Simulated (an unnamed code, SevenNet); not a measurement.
**ZrH2 (I4/mmm, No. 139): c axis length by level of theory**

No measured value is used here.

```
level (code)     value (Å)
---------------  ---------
SevenNet-0           4.400
LDA (unnamed code)         4.307
PBE (unnamed code)         4.417
PBE-D4 (unnamed code)      4.377
r²SCAN (unnamed code)      4.432
```

SevenNet-0, LDA, PBE, PBE-D4, r²SCAN: the relaxation could not lower the start's symmetry, so the cell can be a saddle point above a distorted one. Cutoffs and k meshes differ between the levels. The unnamed code's density-functional and Hartree–Fock values are scalar-relativistic unless marked +SOC, with PAW data made under PBE.

Machine-learned potentials (SevenNet-0) are trained on DFT data: a solid inside that data is no test of them.

The unnamed code is an electronic-structure program.
